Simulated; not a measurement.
The parent structure is CsPbBr3 in the cubic perovskite structure (space group Pm-3m, No. 221; a = 6.0028 Å). Axes: x, y, z lie along the cube axes.

Computed with PBE, PAW, 420 eV (no spin-orbit coupling).

Base values:

```
Item                Value
---------  --------------
Hole mass  0.18 mₑ (at R)
Pressure         0.00 GPa
Band gap          1.78 eV
```

It is then changed as follows: uniaxial strain ε_zz = −1.80 %, all other strain components held at zero, atoms relaxed at fixed cell.

**Question.** Predict the new hole mass, pressure and band gap.

**Answer.** The hole mass goes from 0.18 mₑ (at R) to 0.15 mₑ along z, 0.17 mₑ across (at R); the pressure (mean of the normal stresses, compression positive) goes from zero to 0.37 GPa; the band gap shrinks by 0.106 eV, from 1.78 eV to 1.68 eV.

With Pb present, leaving out spin-orbit coupling can change the band edges. Effective masses come from finite differences of ±0.01 Å⁻¹. No phonon test of stability was made. Many cubic perovskites are stable only at high temperature; tilts and polar distortions were not tested. This is not the structure that CsPbBr3 has at room temperature and ambient pressure.
